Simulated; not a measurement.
Functionals compared on H on the 1x1 (100) surface of cubic SrVO3 (cut with top plane O + Sr), one in a 2x2 cell, started at the site 'top O', in the program (plane waves, PAW). The structure was relaxed with PBE; the other rows are single points on it, each with its references at the same level. Cutoff 420 eV (500 eV for r2SCAN).

Set-up: 49 atoms, 7.8 Å thick at the start under the adsorbate (thin: gaps and levels are the slab's own); mesh 4x4x1; 0.1 eV smearing; dipole correction on; 20 atoms held, the rest relaxed; start symmetry kept, larger cells not searched; no spin, no spin-orbit, no U, no dispersion correction. At the end it is bonded to O. In PBE it is, or lies within 0.03 eV of, the lowest of the starts that converged. These notes are the PBE run's. Adsorption energies are against ½ H2(g). A negative adsorption energy means that the adsorbate is more stable on the surface than in its reference.

```tsv
functional	adsorption energy (eV)	rough cost of the single point
PBE	0.04	–
RPBE	…	about 6 core-minutes (a rough figure)
r2SCAN	0.15	roughly 20 core-minutes
```

Question: Some entries are withheld; supply them.

Answer: 
- RPBE, adsorption energy (eV): 0.03

The program is an electronic-structure code.
